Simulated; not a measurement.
Variants of one calculation on Ca2ZnN2 (I4/mmm, 5 atoms in the cell)

```yaml
crystal:
  lattice:
    - [-1.78964, 1.78964, 6.27570]
    - [1.78964, -1.78964, 6.27570]
    - [1.78964, 1.78964, -6.27570]
  atoms:
    - { symbol: Ca, position: [0.66286, 0.66286, 0.00000] }
    - { symbol: Ca, position: [0.33714, 0.33714, 0.00000] }
    - { symbol: Zn, position: [0.00000, 0.00000, 0.00000] }
    - { symbol: N, position: [0.85433, 0.85433, 0.00000] }
    - { symbol: N, position: [0.14567, 0.14567, 0.00000] }
```

Base run A: HSE06, default PAW files made with PBE, self-consistent single point.

Its settings: basis.ecutwfc = 420 eV; kpoints.mp_grid.grid = 5 5 5; hamiltonian.xc = hse06; hamiltonian.pseudopotentials = {kind: paw} (the program's default PAW files); scf.occupations.method = fixed.

The starting cell comes from a database of computed structures (which also holds hypothetical and non-ambient phases and stackings), without a prior relaxation at this level. Its lattice was rescaled by a random factor within 2.5 % of one. The program's pressure includes its estimate of the finite-basis (Pulay) stress. Another mesh or the band path of this cell gives a smaller gap, so this value is not converged in the mesh.

ΔF is the free energy per atom less that of run A. A dash stands where there is no value to compare (another energy zero or no entropy term, no result, no spin, no clean gap, or a mesh too coarse for one). Total energies depend on the potentials, the functional and any Hubbard or dispersion term, so they are compared only between runs that share all of them.

Runs:
- B: hamiltonian.xc: hse06 → pbesol [PBEsol]
- C: hamiltonian.xc: hse06 → pbe0 [PBE0]
- D: kpoints.mp_grid.grid: 5 5 5 → 3 3 3; kpoints.mp_grid.shift: default → 0.5 0.5 0.5
- E: scf.convergence.dr2_threshold: default (1e-07 eV) → 1e-08 eV
- F: scf.mixing.algorithm: default (the program chose MSR1) → broyden; scf.mixing.ndim: default → 3
- G: scf.mixing.preconditioner: default (the program chose none) → kerker_dos
- H: scf.mixing.algorithm: default (the program chose MSR1) → broyden; scf.mixing.beta: default → 0.2

```
run  ΔF (meV/atom)  pressure (GPa)  largest force (eV/Å)  gap on the mesh (eV)  k-points
---  -------------  --------------  --------------------  --------------------  --------
A             0.00           -0.25                 0.194                 1.793        18
B                –           -2.52                 0.087                 0.876        18
C                –           -0.34                 0.196                 2.483        18
D              8.1           -0.24                 0.199                 2.051         6
E             0.00           -0.25                 0.194                 1.793        18
F             0.00           -0.25                 0.194                 1.793        18
G             0.00           -0.25                 0.194                 1.793        18
H             0.00           -0.25                 0.194                 1.793        18
```

Run D against A: The free energy goes up by 8.1 meV/atom, the pressure moves little (-0.25 to -0.24 GPa), the largest force hardly changes (0.194 to 0.199 eV/Å) and the gap on the mesh goes from 1.793 to 2.051 eV.

Run C against A: The pressure hardly changes (-0.25 to -0.34 GPa), the largest force moves little (0.194 to 0.196 eV/Å) and the gap on the mesh goes from 1.793 to 2.483 eV.

Keys are those of the program.
